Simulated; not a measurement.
```yaml
crystal:
  lattice:
    - [3.83252, 0.00000, 0.00000]
    - [0.00000, 3.83252, 0.00000]
    - [0.00000, 0.00000, 6.22690]
  atoms:
    - { symbol: Cd, position: [0.00000, 0.00000, 0.00000] }
    - { symbol: S, position: [0.50000, 0.50000, 0.00000] }
    - { symbol: K, position: [0.50000, 0.50000, 0.50000] }
    - { symbol: F, position: [0.00000, 0.00000, 0.50000] }
```

The numbers are results of PBE (plane waves to 420 eV, PAW), not measurements. Scalar-relativistic, without spin–orbit coupling; PBE gaps are too small against experiment. Its k-point mesh 8×8×6, Fermi–Dirac width 0.01 eV.

Q: This cell holds two materials in layers. Name them, and give its gap.

A: A (001) superlattice of 1 layers of CdS and 1 of KF (both in the rock salt type), in-plane lattice that of KF; the cell holds Cd1S1K1F1 (CdS held in this type, which need not be the stable form). The stack is hypothetical: its height was relaxed, but symmetry kept the layers flat, so a buckled or shifted form may lie lower and have another gap.
```
Item                                                                                                 Result
----------------------------------------------------------------------  -----------------------------------
strain of bulk CdS held on this lattice, in plane and along the normal                -1.37 %, then +1.18 %
PBE gap of the superlattice over the mesh and listed points off it      closed, bands overlapping by 0.3 eV
```
